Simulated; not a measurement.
Start of a relaxation of ZnO-ML on WS2 (WS2 trigonal-prismatic (1H); with S of the lower layer towards O/Zn of the upper; ZnO-ML a predicted or substrate-bound sheet, here free; layers strained to one cell):

```xyz
5
Lattice="3.1594 0.0000 0.0000 -1.5797 2.7361 0.0000 0.0000 0.0000 24.4900" Properties=species:S:1:pos:R:3 pbc="T T T"
S      1.5797     0.9120     9.0000
W      0.0000     1.8241    10.5700
S      1.5797     0.9120    12.1400
Zn     0.0000     1.8241    15.4900
O      1.5797     0.9120    15.4900
```

All values below come from PBE (plane waves to 420 eV, PAW). Scalar-relativistic, without spin–orbit coupling. Its k-point mesh 12×12×1, Fermi–Dirac width 0.01 eV. A dipole correction is on.

Without a dispersion term the force test is met over a range of spacings. Held fixed: the whole cell; free forces relaxed under 0.012 eV/Å.

**Question.** What does it relax into, and how much energy is released?

**Answer.** The energy falls by 0.040 eV, and the end has space group P3m1, which the start had and the run cannot lower; the largest move of an atom within the cell is 0.626 Å (O5).

```xyz
5
Lattice="3.1594 0.0000 0.0000 -1.5797 2.7361 0.0000 0.0000 0.0000 24.4900" Properties=species:S:1:pos:R:3 pbc="T T T"
S      1.5797     0.9120     8.5724
W      0.0000     1.8241    10.1536
S      1.5797     0.9120    11.7349
Zn     0.0000     1.8241    16.1136
O      1.5797     0.9120    16.1155
```
